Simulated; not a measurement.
## Unnamed-code run on ZnCu2GeS4 (P1, 8 atoms in the cell): self-consistent single point

Method: revPBE, harder PAW files (source: dft) made with PBE (plane waves; the unnamed code).

Input:

Unnamed-code input:
```yaml
crystal:
  lattice:
    - [-2.635272, 2.635272, 5.278800]
    - [2.635272, -2.635272, 5.278800]
    - [2.635272, 2.635272, -5.278800]
  atoms:
    - { symbol: Cu, position: [-0.009175, 0.005644, -0.001672] }
    - { symbol: Cu, position: [0.737758, 0.242217, 0.483385] }
    - { symbol: Zn, position: [0.261308, 0.754420, 0.508359] }
    - { symbol: Ge, position: [0.491354, 0.504623, 0.002121] }
    - { symbol: S, position: [0.639404, 0.618653, 0.509809] }
    - { symbol: S, position: [0.122497, 0.129891, 0.497148] }
    - { symbol: S, position: [0.369842, 0.875020, -0.006989] }
    - { symbol: S, position: [0.887013, 0.369532, 1.007839] }
basis:
  ecutwfc: 820.0
kpoints:
  mp_grid:
    grid: [4, 4, 5]
hamiltonian:
  xc: revpbe
  pseudopotentials:
    kind: paw
    source: dft
scf:
  occupations:
    method: fermi_dirac
    width: 0.1
output:
  forces: true
  eigenvalues: true
  stress: true
```

Output, abridged:

```
WARN dft: RAYON_NUM_THREADS=1 ignored (pool sized by the plan → 1); use --threads N
Pseudopotentials: kind: paw
Pseudopotential: Cu, paw, valence charge 19
Pseudopotential: Zn, paw, valence charge 20
Pseudopotential: Ge, paw, valence charge 14
Pseudopotential: S, paw, valence charge 6
Crystal: 8 atoms, lattice volume = 146.638 Å³
Basis set: ecut = 820 eV, 7809 PW (Γ), exchange–correlation on 144×144×144 points (8 copies of the dense FFT grid, shifted against one another)
Bands: 58, of which v1, the nominal top of the filled ones, is band 48 counted from 1 (47 counted from 0)
Symmetry: 1 space group operations
Space group: P1 (ITA 1), of the structure as read, at distance tolerance 5.3e-5 Å
k-points: 42 of 80 (time reversal used)
PAW frozen core: Cu, regenerated for the run's functional, and the local potential with it
PAW frozen core: Zn, regenerated for the run's functional, and the local potential with it
PAW frozen core: Ge, regenerated for the run's functional, and the local potential with it
PAW frozen core: S, regenerated for the run's functional, and the local potential with it
Initial density: superposition of atomic densities (chi_scale 0.1, normalization cell, long waves kept (reshape's long-wave potential 0.03 eV rms))
Initial wavefunctions: pseudopotential atomic-orbital guess
Eigensolver: davidson
Functional: x = revpbe(κ = 1.245, μ = 0.2195149727645171), c = pbe(β = 0.06672455060314922)
SCF iter   1: F=—  HF=-28670.353243 eV  |F-HF|=—  |Δ(HF+E_count)|=         —  Δρ=6.14e-2  dr2=4.31e0  ethr=3.10e-3  ⟨swp⟩=10.7  Hψ=12587  notcnv=0  defer=24
all-band conjugate gradients solve this SCF's bands
preconditioner: auto → Resta (q_TF=auto, 2.542 Å⁻¹)
SCF iter   2: F=—  HF=-28669.482370 eV  |F-HF|=—  |Δ(HF+E_count)|=   8.71e-1  Δρ=2.27e-2  dr2=6.04e-1  ethr=3.10e-3  ⟨swp⟩=3.3  Hψ=5455  notcnv=0  defer=102
SCF iter   3: F=—  HF=-28669.351141 eV  |F-HF|=—  |Δ(HF+E_count)|=   1.31e-1  Δρ=1.33e-2  dr2=2.40e-1  ethr=6.29e-4  ⟨swp⟩=3.0  Hψ=5795  notcnv=0  defer=105
SCF iter   4: F=—  HF=-28669.325045 eV  |F-HF|=—  |Δ(HF+E_count)|=   2.61e-2  Δρ=4.23e-3  dr2=1.75e-2  ethr=2.50e-4  ⟨swp⟩=2.5  Hψ=4263  notcnv=0  defer=109
SCF iter   5: F=—  HF=-28669.329699 eV  |F-HF|=—  |Δ(HF+E_count)|=   4.65e-3  Δρ=1.90e-3  dr2=5.12e-3  ethr=1.82e-5  ⟨swp⟩=2.6  Hψ=4952  notcnv=0  defer=108
SCF iter   6: F=—  HF=-28669.332357 eV  |F-HF|=—  |Δ(HF+E_count)|=   2.66e-3  Δρ=5.52e-4  dr2=4.16e-4  ethr=5.33e-6  ⟨swp⟩=2.4  Hψ=4246  notcnv=0  defer=108
SCF iter   7: F=—  HF=-28669.332903 eV  |F-HF|=—  |Δ(HF+E_count)|=   5.46e-4  Δρ=1.92e-4  dr2=4.70e-5  ethr=4.33e-7  ⟨swp⟩=2.6  Hψ=4784  notcnv=0  defer=108
SCF iter   8: F=—  HF=-28669.332968 eV  |F-HF|=—  |Δ(HF+E_count)|=   6.53e-5  Δρ=4.44e-5  dr2=1.92e-6  ethr=4.90e-8  ⟨swp⟩=2.6  Hψ=4282  notcnv=0  defer=108
SCF iter   9: F=—  HF=-28669.332970 eV  |F-HF|=—  |Δ(HF+E_count)|=   2.32e-6  Δρ=3.65e-5  dr2=1.09e-6  ethr=2.00e-9  ⟨swp⟩=2.9  Hψ=4976  notcnv=0  defer=108
SCF iter  10: F=-28669.332970 eV  HF=-28669.332970 eV  |F-HF|=5.56e-8  |Δ(HF+E_count)|=   2.39e-8  Δρ=5.59e-6  dr2=3.71e-8  ethr=1.04e-10  ⟨swp⟩=16.2  Hψ=17895  notcnv=0
SCF 1 converged in 10 iterations: F = -28669.332970 eV  dr2 = 3.71e-8
SCF converged after 10 iterations
Free energy (F): -28669.332970 eV
Harris-Foulkes:  -28669.332970 eV  (|F-HF|=5.56e-8)
Internal energy: -28669.327427 eV  (E = F + TS)
E sigma→0 (E₀):  -28669.330199 eV
Entropy (-TS):   -0.005544 eV (-0.693 meV/atom)
Fermi energy:    9.435585 eV
--- Per-component energies (eV) ---
  E_band       = -1722.961036
  E_kinetic    = 2545.932254
  E_local      = -21002.887160  (includes V_loc(G=0)·N_el)
  E_nonlocal   = 922.610644
  E_hartree    = 8373.914811
  E_xc         = -901.695111
  E_vxc        = -992.011417  (∫ρ·V_xc dr)
  E_paw        = -8588.211705  (= ΣΔE_a)
  E_vpaw       = 55.553512  (= ΣTr[D̂ρ^β])
  E_aug_tail   = 0.000238  (compensation charges beyond the density's cutoff)
  E_ewald      = -10018.663625
  E_core_change = -0.327771  (= ΣΔE_core)
  E_smearing   = -0.005544  (= −TS)
  E_closure    = -0.000000  (closes the sum)
  Σ components = -28669.332970   (vs F -28669.332970, Δ=0.00e0)
--- Forces (eV/Å), atoms counted from 1 ---
  atom   1  Cu    -0.27484937     0.28640677    -0.02800564
  atom   2  Cu     0.04905122     0.42225557    -0.21677660
  atom   3  Zn    -0.19513284    -0.30991807     0.13013217
  atom   4  Ge    -0.41554436     0.56769572     0.53599575
  atom   5  S     -0.10933945    -0.43813510     0.33101950
  atom   6  S      0.15147771     0.19749692    -0.16315097
  atom   7  S      0.29845670     0.55151955    -0.59436758
  atom   8  S      0.49588274    -1.27731277     0.00515474
  max |Σ_I F_I| component: 8.61e-6 eV/Å
--- Stress (GPa, compression-positive) ---
        5.841225       0.339898       1.135105
        0.339898       5.127797      -0.866517
        1.135105      -0.866517       5.491598
  P = ⅓ Tr σ = 5.4869 GPa (54.869 kbar)
  The stress holds the Pulay correction. Without it, at fixed plane waves, as pw.x and ABINIT print it: P = 5.4813 GPa
--- Band table (eV; the first three rows and the last of 42) ---
  k-point 0: bands = ["-117.0039", "-102.9684", "-102.8326", "-71.1251", "-71.1171", "-71.0944", "-60.3741", "-60.2752", "-60.2654", "-60.2098", "-60.1719", "-60.1299", "-16.5452", "-16.5424", "-16.5382", "-16.5117", "-16.5050", "-5.9522", [...]
  k-point 1: bands = ["-117.0039", "-102.9684", "-102.8326", "-71.1251", "-71.1171", "-71.0944", "-60.3741", "-60.2752", "-60.2654", "-60.2098", "-60.1719", "-60.1299", "-16.5452", "-16.5424", "-16.5382", "-16.5116", "-16.5049", "-5.7303", [...]
  k-point 2: bands = ["-117.0039", "-102.9684", "-102.8326", "-71.1251", "-71.1171", "-71.0944", "-60.3741", "-60.2752", "-60.2654", "-60.2098", "-60.1719", "-60.1299", "-16.5453", "-16.5425", "-16.5383", "-16.5115", "-16.5048", "-5.2662", [...]
  k-point 41: bands = ["-117.0039", "-102.9684", "-102.8326", "-71.1251", "-71.1171", "-71.0944", "-60.3741", "-60.2752", "-60.2654", "-60.2098", "-60.1719", "-60.1299", "-16.5452", "-16.5424", "-16.5382", "-16.5117", "-16.5049", "-5.4530", [...]
```

The run converged in 10 iterations.

The starting cell was generated: these elements placed on a structure prototype, without a prior relaxation; it need not be a known phase or ordering of this composition. Its atoms were displaced at random from the sites of space group no. 82. With a pressure of about 5 GPa the cell is away from its equilibrium volume at this level. Forces in this geometry exceed 1 eV/Å. The unnamed code's pressure includes its estimate of the finite-basis (Pulay) stress.

Cost on one core of a shared machine: roughly 2 min.
